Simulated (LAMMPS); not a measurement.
Twist boundaries about [110] in Ag (fcc) at 0 K, each the lowest of many starting structures.

All values are model results, not measurements: classical force field (static), pair style eam, the elements' _u3.eam files (universal-3 set of Foiles, Baskes and Daw); code LAMMPS.

```json
[
 {"rotation (°)": "38.9", "energy": "0.664 J/m²", "Σ": "9", "excess volume": "0.35 Å", "plane": "(110)"},
 {"rotation (°)": "70.5", "energy": "0.551 J/m²", "Σ": "3", "excess volume": "0.14 Å", "plane": "(110)"},
 {"rotation (°)": "109", "energy": "0.551 J/m²", "Σ": "3", "excess volume": "0.14 Å", "plane": "(110)"}
]
```

Caution (row 38.9): the lowest energy was reached by under three starts, so a lower structure may have been missed.
